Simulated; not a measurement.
**Worked example: self-consistent single point of PbI2K2O4C2H2 (Amm2, 13 atoms in the cell) in the unnamed code**

Computed with LDA (PW92), default PAW files made with PBE (plane waves; the unnamed code).

The input file:

Unnamed-code input:
```yaml
# K2H2PbC2(IO2)2
crystal:
  lattice:
    - [5.705500, 0.000000, 0.000000]
    - [0.000000, 3.330437, 6.699223]
    - [0.000000, -3.330437, 6.699223]
  atoms:
    - { symbol: Pb, position: [0.500000, 0.064220, 0.064220] }
    - { symbol: I, position: [0.500000, 0.653970, 0.653970] }
    - { symbol: I, position: [0.000000, 0.182190, 0.182190] }
    - { symbol: K, position: [0.000000, 0.496200, 0.496200] }
    - { symbol: K, position: [0.000000, 0.816600, 0.816600] }
    - { symbol: O, position: [0.309300, 0.711200, 0.147600] }
    - { symbol: O, position: [0.690700, 0.147600, 0.711200] }
    - { symbol: O, position: [0.690700, 0.711200, 0.147600] }
    - { symbol: O, position: [0.309300, 0.147600, 0.711200] }
    - { symbol: C, position: [0.500000, 0.632000, 0.153600] }
    - { symbol: C, position: [0.500000, 0.153600, 0.632000] }
    - { symbol: H, position: [0.500000, 0.504089, 0.163275] }
    - { symbol: H, position: [0.500000, 0.163275, 0.504089] }
basis:
  ecutwfc: 30.9 Ry
kpoints:
  mp_grid:
    grid: [6, 6, 6]
hamiltonian:
  xc: lda
  pseudopotentials:
    kind: paw
scf:
  occupations:
    method: fermi_dirac
    width: 0.0073 Ry
output:
  forces: true
  eigenvalues: true
  stress: true
```

The program printed (abridged):

```
WARN dft: RAYON_NUM_THREADS=1 ignored (pool sized by the plan → 1); use --threads N
Pseudopotentials: kind: paw
Pseudopotential: Pb, paw, valence charge 14
Pseudopotential: I, paw, valence charge 17
Pseudopotential: K, paw, valence charge 9
Pseudopotential: O, paw, valence charge 6
Pseudopotential: C, paw, valence charge 4
Pseudopotential: H, paw, valence charge 1
Crystal: 13 atoms, lattice volume = 254.595 Å³
Basis set: ecut = 420.4159175005146 eV, 4995 PW (Γ)
Bands: 63, of which v1, the nominal top of the filled ones, is band 50 counted from 1 (49 counted from 0)
Symmetry: 4 space group operations
Space group: Amm2 (ITA 38), of the structure as read, at distance tolerance 6.3e-5 Å
k-points: 52 of 216 (time reversal used)
PAW frozen core: Pb, regenerated for the run's functional, and the local potential with it
PAW frozen core: I, regenerated for the run's functional, and the local potential with it
PAW frozen core: K, regenerated for the run's functional, and the local potential with it
PAW frozen core: O, regenerated for the run's functional, and the local potential with it
PAW frozen core: C, regenerated for the run's functional, and the local potential with it
Initial density: superposition of atomic densities (neutral atoms: chi_scale 0, normalization atom), corrected by the library's trained network
Initial wavefunctions: pseudopotential atomic-orbital guess
Eigensolver: davidson
Functional: x = slater, c = lda
SCF iter   1: F=—  HF=-32047.815591 eV  |F-HF|=—  |Δ(HF+E_count)|=         —  Δρ=1.04e-2  dr2=2.40e-1  ethr=1.77e-3  ⟨swp⟩=9.2  Hψ=16162  notcnv=0  defer=31
all-band conjugate gradients solve this SCF's bands
preconditioner: auto → Resta (q_TF=auto, 2.335 Å⁻¹)
SCF iter   2: F=—  HF=-32047.751256 eV  |F-HF|=—  |Δ(HF+E_count)|=   6.43e-2  Δρ=4.05e-3  dr2=2.79e-2  ethr=2.40e-4  ⟨swp⟩=2.0  Hψ=6153  notcnv=0  defer=102
SCF iter   3: F=—  HF=-32047.744360 eV  |F-HF|=—  |Δ(HF+E_count)|=   6.90e-3  Δρ=1.82e-3  dr2=6.70e-3  ethr=2.79e-5  ⟨swp⟩=2.0  Hψ=4892  notcnv=0  defer=102
SCF iter   4: F=—  HF=-32047.742835 eV  |F-HF|=—  |Δ(HF+E_count)|=   1.53e-3  Δρ=3.66e-4  dr2=3.43e-4  ethr=6.70e-6  ⟨swp⟩=2.0  Hψ=3871  notcnv=0  defer=102
SCF iter   5: F=—  HF=-32047.742867 eV  |F-HF|=—  |Δ(HF+E_count)|=   3.21e-5  Δρ=9.01e-5  dr2=2.56e-5  ethr=3.43e-7  ⟨swp⟩=2.2  Hψ=5221  notcnv=0  defer=102
SCF iter   6: F=—  HF=-32047.742743 eV  |F-HF|=—  |Δ(HF+E_count)|=   1.24e-4  Δρ=1.95e-5  dr2=1.38e-6  ethr=2.56e-8  ⟨swp⟩=2.1  Hψ=4665  notcnv=0  defer=104
SCF iter   7: F=—  HF=-32047.742743 eV  |F-HF|=—  |Δ(HF+E_count)|=   4.18e-8  Δρ=5.21e-6  dr2=1.06e-7  ethr=1.38e-9  ⟨swp⟩=2.0  Hψ=5673  notcnv=0  defer=105
SCF iter   8: F=-32047.742743 eV  HF=-32047.742743 eV  |F-HF|=1.82e-10  |Δ(HF+E_count)|=   6.96e-9  Δρ=1.32e-6  dr2=6.39e-9  ethr=1.00e-10  ⟨swp⟩=13.5  Hψ=16728  notcnv=0
SCF 1 converged in 8 iterations: F = -32047.742743 eV  dr2 = 6.39e-9
SCF converged after 8 iterations
Free energy (F): -32047.742743 eV
Harris-Foulkes:  -32047.742743 eV  (|F-HF|=1.82e-10)
Internal energy: -32047.742743 eV  (E = F + TS)
E sigma→0 (E₀):  -32047.742743 eV
Entropy (-TS):   -0.000000 eV (-0.000 meV/atom)
Fermi energy:    5.552676 eV
--- Per-component energies (eV) ---
  E_band       = -1266.910068
  E_kinetic    = 2096.891175
  E_local      = -8966.557589  (includes V_loc(G=0)·N_el)
  E_nonlocal   = 481.287079
  E_hartree    = 3877.670698
  E_xc         = -1142.773809
  E_vxc        = -1232.364930  (∫ρ·V_xc dr)
  E_paw        = -21682.792537  (= ΣΔE_a)
  E_vpaw       = -1401.510781  (= ΣTr[D̂ρ^β])
  E_aug_tail   = 0.006666  (compensation charges beyond the density's cutoff)
  E_ewald      = -6713.987494
  E_core_change = 2.513067  (= ΣΔE_core)
  E_smearing   = -0.000000  (= −TS)
  E_closure    = 0.000000  (closes the sum)
  Σ components = -32047.742743   (vs F -32047.742743, Δ=0.00e0)
--- Forces (eV/Å), atoms counted from 1 ---
  atom   1  Pb     0.00000000     0.00000000     0.21320850
  atom   2  I     -0.00000000     0.00000000     0.06075453
  atom   3  I      0.00000000     0.00000000     0.05794598
  atom   4  K      0.00000000    -0.00000000    -0.05138390
  atom   5  K     -0.00000000     0.00000000     0.09794495
  atom   6  O     -2.21239761     0.69638987     1.13533162
  atom   7  O      2.21239761    -0.69638987     1.13533162
  atom   8  O      2.21239761     0.69638987     1.13533162
  atom   9  O     -2.21239761    -0.69638987     1.13533162
  atom  10  C     -0.00000000     3.92588668     6.91564245
  atom  11  C      0.00000000    -3.92588668     6.91564245
  atom  12  H      0.00000000    -5.46379996    -9.37553141
  atom  13  H     -0.00000000     5.46379996    -9.37553141
  max |Σ_I F_I| component: 1.86e-5 eV/Å
--- Stress (GPa, compression-positive) ---
        5.049061      -0.000000       0.000000
       -0.000000       2.286664      -0.000000
        0.000000      -0.000000       9.933231
  P = ⅓ Tr σ = 5.7563 GPa (57.563 kbar)
  The stress holds the Pulay correction. Without it, at fixed plane waves, as pw.x and ABINIT print it: P = 5.4011 GPa
--- Band table (eV; the first three rows and the last of 52) ---
  k-point 0: bands = ["-39.4136", "-39.4102", "-39.3858", "-39.3635", "-39.3602", "-39.2407", "-39.2317", "-39.2313", "-39.2101", "-39.2085", "-24.2828", "-24.2203", "-18.3984", "-18.2547", "-15.8147", "-15.6924", "-11.7333", "-11.7233", "-11.7172", [...]
  k-point 1: bands = ["-39.4136", "-39.4102", "-39.3858", "-39.3635", "-39.3602", "-39.2407", "-39.2317", "-39.2313", "-39.2101", "-39.2085", "-24.2826", "-24.2205", "-18.3925", "-18.2609", "-15.8100", "-15.6974", "-11.7329", "-11.7232", "-11.7181", [...]
  k-point 2: bands = ["-39.4136", "-39.4102", "-39.3858", "-39.3635", "-39.3602", "-39.2407", "-39.2317", "-39.2313", "-39.2101", "-39.2085", "-24.2821", "-24.2210", "-18.3785", "-18.2755", "-15.7991", "-15.7088", "-11.7322", "-11.7229", "-11.7198", [...]
  k-point 51: bands = ["-39.4136", "-39.4102", "-39.3858", "-39.3635", "-39.3602", "-39.2407", "-39.2317", "-39.2313", "-39.2101", "-39.2085", "-24.2817", "-24.2204", "-18.4043", "-18.2465", "-15.8089", "-15.7137", "-11.7268", "-11.7227", [...]
```

The run converged in 8 iterations.

The starting cell comes from a database of published, mostly measured structures (it also holds non-ambient and calculated ones), without a prior relaxation at this level. Its lattice was rescaled by a random factor within 2.5 % of one. Spin-orbit coupling is off. The largest forces, on C and H, push each C–H pair apart: these bonds are too short in the starting structure. They also add to the pressure of about 6 GPa, which therefore doesn't show by itself how far the cell is from its equilibrium volume. Relax the atoms before reading it that way. The unnamed code's pressure includes its estimate of the finite-basis (Pulay) stress.

Cost on one core of a shared machine: roughly 2 min.
